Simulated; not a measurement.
**Si on the 1x1 (101) surface of tetragonal HfO2 (a metastable polymorph) (cut with top plane O), one in a 2x1 cell, started at the site 'top O'**

Host crystal: tetragonal HfO2, with a band gap (PBE, scalar-relativistic without spin-orbit coupling).

Calculation: PBE (plane waves to 420 eV, PAW).

Slab: 37 atoms, 7.6 Å thick at the start under the adsorbate (thin: gaps and levels are the slab's own); k 3x3x1, smearing 0.01 eV, dipole-corrected; 16 atoms held, the rest relaxed; start symmetry kept, larger cells not searched; spin-polarised, ending with about 2.0 μB a cell; orders that need a larger cell were not tried, no spin-orbit, no U, no dispersion correction. At the end it is bonded to 2 Hf + O. In PBE it is, or lies within 0.03 eV of, the lowest of the starts that converged.

```yaml
energy_of_the_end_state_in_which_the_adsorbate_broke_or_entered_a_bond_of_the_host_against_bulk_silicon_per_atom_not_a_free_atom: 1.84 eV
change_of_the_step_from_the_bottom_to_the_top_vacuum_level_against_the_clean_slab: 0.55 eV
energy_released_by_relaxation: 1.31 eV
height of the binding atom over the mean of the host atoms within 0.3 Å of the top one: 0.816 bohr
magnetic_moment_of_the_cell: 2.00 μB
largest_move_of_a_host_atom: 1.41 Å
caution: the host itself rearranges in this cell, so the energy holds part of a reconstruction
```

A negative adsorption energy means that the adsorbate is more stable on the surface than in its reference.
